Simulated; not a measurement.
A thermal frame of free sheet of monolayer 1T PtS2, cell Pt16S32, with vacuum along z. Method: PBE (plane waves, PAW).

| Item | Value |
|---|---|
| plane-wave cutoff | 420 eV |
| k-points | Γ only |
| spin | not polarised; no spin-orbit coupling |

A check of the k-sampling: on the last frame of the same run a denser mesh moved the PBE forces by 0.026 eV/Å rms and the free energy by -13 meV/atom.

```xyz
48
Lattice="14.3014 0.0000 0.0000 -7.1507 12.3854 0.0000 0.0000 0.0000 15.4561" Properties=species:S:1:pos:R:3:forces:R:3 pbc="T T T"
S     0.1710    2.2660    8.8739  -0.292  -0.305  -0.437
S     2.0011    1.1837    6.3480  -0.415   0.884   0.344
Pt    0.1562    0.2153    7.5575  -0.019   0.149   0.616
S    -1.6756    5.3498    8.8518   0.597   0.469  -0.077
S     0.1728    4.2648    6.3427  -0.270   0.213   0.321
Pt   -1.6795    3.2910    7.6479   0.768   1.129  -0.842
S    -3.5858    8.5648    8.8669   1.528  -0.031   0.927
S    -1.7400    7.4835    6.3978   0.350  -0.130   0.006
Pt   -3.4489    6.5056    7.7130  -0.698  -0.587   0.123
S    -5.1905   11.6275    8.8590  -0.346   0.344   0.179
S    -3.4516   10.6079    6.3733   0.012  -0.283   0.581
Pt   -5.2542    9.5899    7.6949  -0.449  -0.420  -1.825
S     3.8523    2.3657    8.8065  -0.824  -0.270   0.290
S     5.4778    1.2377    6.2823   0.029   0.124   0.273
Pt    3.7401    0.2540    7.6509   0.223  -0.131  -0.368
S     1.8765    5.3863    8.8414   0.148   0.182   0.013
S     3.7002    4.4818    6.3702  -0.496  -0.539   0.064
Pt    1.9173    3.3278    7.6825   0.835  -0.313  -1.129
S     0.0915    8.3489    8.8319  -0.173   0.848   0.036
S     1.8484    7.6037    6.3327   0.618  -1.156   0.288
Pt    0.1568    6.3972    7.5399  -1.042  -0.239   0.087
S    -1.6056   11.5701    8.8601  -0.479   0.129   0.276
S     0.0939   10.6127    6.4258  -0.092  -0.561  -0.160
Pt   -1.6802    9.5214    7.6425  -0.218   0.058  -0.061
S     7.1677    2.3211    8.7130   0.716   0.064   1.225
S     9.0491    1.3407    6.3486   0.152  -0.054   0.802
Pt    7.2222    0.2597    7.6233   0.987   0.193  -0.537
S     5.5006    5.3049    8.8302   0.211   0.814  -0.239
S     7.3964    4.3091    6.2611  -0.388   0.770   0.773
Pt    5.5150    3.3725    7.4969  -0.243  -0.296  -0.785
S     3.6047    8.5454    8.9024   0.391  -0.036  -0.025
S     5.4300    7.4764    6.4133   0.341   0.323   0.323
Pt    3.7069    6.4455    7.6864  -0.526   0.441  -0.474
S     1.8670   11.7325    9.0235  -0.046  -0.558  -1.044
S     3.5854   10.6227    6.4692   0.463   0.107  -0.024
Pt    1.8320    9.5163    7.6262   0.273   1.251   1.133
S    10.9658    2.3396    8.8976  -1.332  -0.076   0.468
S    12.5827    1.2364    6.4453   0.589   0.224  -0.661
Pt   10.8398    0.3262    7.6675  -0.504  -1.142   0.681
S     9.0489    5.3773    9.0207  -0.225   0.532  -0.859
S    10.7542    4.5278    6.4798   0.770  -1.190  -0.061
Pt    9.0499    3.3779    7.7097   0.420  -0.466  -0.606
S     7.2333    8.5475    8.8142  -0.077  -0.515   0.398
S     9.0720    7.5188    6.4426  -0.086  -0.096   0.099
Pt    7.2956    6.4215    7.5965  -0.358   0.312   0.441
S     5.5720   11.6258    8.9227  -0.553   0.421  -0.542
S     7.2622   10.4675    6.2966  -0.258   0.806   0.782
Pt    5.4360    9.6272    7.6821  -0.013  -1.393  -0.794
```

### Question
At which temperature was this frame sampled?
(A) 300 K
(B) 870 K
(C) 510 K
(D) 1470 K

### Answer
A, 300 K. The rms force component is 0.58 eV/Å.
